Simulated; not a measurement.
# A computed series for TlBiS2: response to strain

Start from TlBiS₂ (space group R-3m, No. 166).

```yaml
crystal:
  lattice:
    - [2.07859, 1.20008, 7.44473]
    - [-2.07859, 1.20008, 7.44473]
    - [0.00000, -2.40015, 7.44473]
  atoms:
    - { symbol: Tl, position: [0.50000, 0.50000, 0.50000] }
    - { symbol: Bi, position: [0.00000, 0.00000, 0.00000] }
    - { symbol: S, position: [0.26316, 0.26316, 0.26316] }
    - { symbol: S, position: [0.73684, 0.73684, 0.73684] }
```

Cartesian axes are those of the cell as printed.

Strains are applied to the cell and any free atomic positions relax.

Level of theory: plane-wave PAW DFT at the PBE level (unnamed code 420 eV), spin-orbit coupling left out.

Notes on the quantities. energy relative to the base: free energy F; pressure: mean of the normal stresses, compression positive.

| case | energy relative to the base | pressure | electron mass | band gap | shortest interatomic distance |
|---|---|---|---|---|---|
| base | 0 meV/atom | 0.00 GPa | 0.21 mₑ along c, 0.15 mₑ across (at Γ) | 0.50 eV | 286.6 pm |
| uniaxial strain ε_xx = −3.00 % | … | 1.39 GPa | – | 0.42 eV | 283.9 pm |
| uniaxial strain ε_xx = −2.40 % | +4.0 meV/atom | 1.10 GPa | 0.17 mₑ along x, 0.14 mₑ along y, 0.19 mₑ along z (at Γ) | 0.46 eV | 284.4 pm |
| uniaxial strain ε_xx = −1.80 % | … | 0.81 GPa | 0.16 mₑ along x, 0.14 mₑ along y, 0.20 mₑ along z (at Γ) | … | 285.0 pm |
| uniaxial strain ε_xx = −1.20 % | +1.0 meV/atom | … | 0.16 mₑ along x, 0.15 mₑ along y, 0.20 mₑ along z (at Γ) | 0.48 eV | 285.5 pm |
| uniaxial strain ε_xx = −0.60 % | +0.2 meV/atom | 0.26 GPa | 0.21 mₑ along z, 0.15 mₑ across (at Γ) | 0.49 eV | 286.1 pm |

Q: Complete the table.

A: 
- uniaxial strain ε_xx = −3.00 %, energy relative to the base: +6.3 meV/atom
- uniaxial strain ε_xx = −1.80 %, energy relative to the base: +2.2 meV/atom
- uniaxial strain ε_xx = −1.80 %, band gap: 0.47 eV
- uniaxial strain ε_xx = −1.20 %, pressure: 0.53 GPa

With Bi and Tl present, leaving out spin-orbit coupling can change the band edges. Masses are band curvatures over ±0.01 Å⁻¹ around the edge. Stability against distortions was not tested.
